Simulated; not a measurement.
A structure of antimonene on antimonene on antimonene (facing atoms over hollows or bridges; antimonene a predicted or substrate-bound sheet, here free) off equilibrium:

```xyz
6
Lattice="4.0691 0.0000 0.0000 -2.0345 3.5239 0.0000 0.0000 0.0000 29.6200" Properties=species:S:1:pos:R:3 pbc="T T T"
Sb     0.0000     2.3493     9.0000
Sb     2.0345     1.1746    10.6400
Sb     0.0000     2.3493    13.9900
Sb     2.0345     1.1746    15.6300
Sb     0.0000     2.3493    18.9800
Sb     2.0345     1.1746    20.6200
```

Computed with PBE+D3(BJ) (plane waves to 420 eV, PAW). Spin–orbit coupling is left out. Its k-point mesh 9×9×1, Fermi–Dirac width 0.01 eV. A dipole correction is on.

**Question.** What forces act on the atoms (eV/Å, in the order given)?

**Answer.** 
```
atom     Fx     Fy      Fz
----  -----  -----  ------
Sb1   0.000  0.000  -0.073
Sb2   0.000  0.000   0.210
Sb3   0.000  0.000  -0.193
Sb4   0.000  0.000   0.193
Sb5   0.000  0.000  -0.210
Sb6   0.000  0.000   0.073
```
